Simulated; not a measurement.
As: pressure series

The reference is As in the A7 type structure (space group R-3m, No. 166; a = 3.7458 Å, c = 9.7537 Å (hexagonal axes); layered).

Cell and atoms are relaxed at each pressure.

Calculations: DFT with PBEsol-D3(BJ), PAW potentials and a 420 eV plane-wave cutoff, no spin-orbit coupling, earlier PAW set.

| P (GPa) | V (Å³/atom) |
|---|---|
| -2.00 | 20.448 |
| -1.01 | 20.075 |
| 0.31 | 19.661 |
| 0.71 | 19.545 |
| 1.50 | 19.323 |
| 3.00 | 18.945 |
| 5.00 | 18.503 |
| 7.49 | 18.021 |
| 10.00 | 17.591 |

A third-order Birch–Murnaghan fit to these points gives V₀ = 19.76 Å³/atom, B₀ = 64 GPa and B₀′ = 5.1. At pressure 10 GPa the volume is 89.0 % of V₀.

Load acts through the strain it causes; cell and atoms are relaxed under it. Stability against distortions was not tested. No other phases were tried under pressure.
